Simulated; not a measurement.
# Energy of Mo2N (space group No. 164) less that of Mo2N (space group No. 141), by level of theory

No measured value is used here. The cell with space group No. 164 is hypothetical: it is built on the CdI2 type, with N on the Cd site and Mo on the I sites.

Q: Put these levels in order of the energy of Mo2N (space group No. 164) less that of Mo2N (space group No. 141) that they give for Mo2N, smallest first: PBE, PBE-D3(BJ), PBEsol.

A: PBE (183 meV/atom), PBE-D3(BJ) (187 meV/atom), PBEsol (194 meV/atom)

Each level is taken at its own relaxed cell. The program's density-functional and Hartree–Fock values are scalar-relativistic unless marked +SOC, with PAW data made under PBE.
